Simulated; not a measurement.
# HfN: energy against strain

HfN (rock salt, Fm-3m, 11.587 Å³/atom at rest) under an equal strain ε in the (001) plane with the normal axis free, as in a coherent film. r2SCAN in a plane-wave DFT program (PAW, default set), 500 eV, 22×22×22 Γ-centred mesh, Fermi-Dirac smearing 0.10 eV; ions are relaxed within the symmetry of each cell.

Here s stands for strain and y for E less E0.

| strain (%) | E less E0 (meV/atom) |
|---|---|
| -1.50 | 11.59 |
| -1.00 | 5.02 |
| -0.50 | 1.21 |
| 0.00 | 0.00 |
| 0.50 | 1.26 |
| 1.00 | 4.84 |
| 1.50 | 10.61 |
| 3.00 | ? |

The 7 complete rows are fitted with a parabola, y against s. Least squares gives y = 0.000 - 0.2321·s + 4.9329·s². Residuals (row less fit): 0.143, -0.145, -0.139, 0.000, 0.143, 0.139, -0.141; standard error 0.174 (degrees of freedom: 4). Twice the quadratic coefficient over the volume, 2 × 4.9329 meV × 10⁴ × 0.1602 / 11.587 Å³, is twice the biaxial elastic modulus of this plane = 1364 ± 21 GPa.

Task: Estimate the missing y (s = 3.00); what did the run itself give?

Result: y = 0.000 - 0.2321 × 3.0 + 4.9329 × 3.0² = 43.700 meV/atom. The calculation gives 39.81 meV/atom, 3.890 meV/atom below the prediction (9.8 % of the range of y in the table). The row lies outside the fitted rows, so this is an extrapolation. From the scatter of the fitted rows alone, a prediction at this place has a standard error of 0.663 meV/atom, so the miss is 5.9 times that.

One order more, fitted to all 13 runs of the series, follows each within 0.05, so the miss is the next term of a smooth law. In a metal these values are sensitive to mesh and smearing; energies are taken to zero smearing, stresses follow the free energy. Rows are the converged runs of the series near zero and its far end; series whose fitted rows scatter by over a few per cent of the range, as at a crossing or softening among them, aren't shown in this form. Most that stay on the fit to the last digits aren't either.
